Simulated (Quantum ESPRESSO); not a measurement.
**How a calculation on Ti3SiC2 (P6_3/mmc, 12 atoms in the cell) responds to its settings**

```yaml
crystal:
  lattice:
    - [3.01335, 0.00000, 0.00000]
    - [-1.50667, 2.60963, 0.00000]
    - [0.00000, 0.00000, 17.36910]
  atoms:
    - { symbol: Ti, position: [0.66667, 0.33333, 0.36492] }
    - { symbol: Ti, position: [0.33333, 0.66667, 0.63508] }
    - { symbol: Ti, position: [0.33333, 0.66667, 0.86492] }
    - { symbol: Ti, position: [0.66667, 0.33333, 0.13508] }
    - { symbol: Ti, position: [0.00000, 0.00000, 0.50000] }
    - { symbol: Ti, position: [0.00000, 0.00000, 0.00000] }
    - { symbol: Si, position: [0.00000, 0.00000, 0.75000] }
    - { symbol: Si, position: [0.00000, 0.00000, 0.25000] }
    - { symbol: C, position: [0.33333, 0.66667, 0.42751] }
    - { symbol: C, position: [0.66667, 0.33333, 0.57249] }
    - { symbol: C, position: [0.66667, 0.33333, 0.92751] }
    - { symbol: C, position: [0.33333, 0.66667, 0.07249] }
```

Base run A: PBE, SSSP 1.1.2 efficiency (PBE) pseudopotentials in Quantum ESPRESSO 7.5, self-consistent single point.

Its settings: ecutwfc = 50 Ry; ecutrho = 400 Ry; occupations = smearing; smearing = cold; degauss = 0.0036749 Ry; K_POINTS = automatic 7 7 1 0 0 0; conv_thr = 1e-10 Ry; mixing_beta = 0.3.

The starting cell comes from a database of computed structures (which also holds hypothetical and non-ambient phases and stackings), without a prior relaxation at this level. Its lattice was rescaled by a random factor within 2.5 % of one. Spin polarisation is off. In the base run, with a pressure of about 13 GPa the cell is away from its equilibrium volume at this level. Without a gap this mesh is coarse (it stands for a supercell whose shortest vector is 17 Å).

ΔF is the free energy per atom less that of run A. TS is the smearing term of cold smearing, which is no thermal entropy and can turn negative at large widths.

| run | degauss | ΔF (meV/atom) | pressure (GPa) | largest force (eV/Å) | TS (meV/atom) |
|---|---|---|---|---|---|
| A | 0.0036749 Ry | 0.00 | 13.35 | 0.607 | 0.6 |
| B | 0.000146997 Ry | 0.32 | 13.33 | 0.659 | 0.0 |
| C | 0.000734986 Ry | 0.29 | 13.33 | 0.657 | 0.0 |
| D | 0.0018375 Ry | 0.24 | 13.34 | 0.633 | 0.2 |
| E | 0.0073499 Ry | -0.58 | 13.37 | 0.607 | 1.1 |
| F | 0.011025 Ry | -1.13 | 13.37 | 0.609 | 1.8 |
| G | 0.0147 Ry | -1.76 | 13.37 | 0.615 | 2.5 |
| H | 0.02205 Ry | -2.7 | 13.37 | 0.622 | 2.0 |
| I | 0.036749 Ry | -3.8 | 13.36 | 0.572 | 2.7 |
| J | 0.058799 Ry | -3.7 | 13.30 | 0.443 | -11.5 |

Run H against A: The free energy drops by 2.7 meV/atom, the pressure moves little (13.35 to 13.37 GPa) and the largest force goes from 0.607 to 0.622 eV/Å.

Run G against A: The free energy goes down by 1.8 meV/atom, the pressure moves little (13.35 to 13.37 GPa) and the largest force hardly changes (0.607 to 0.615 eV/Å).
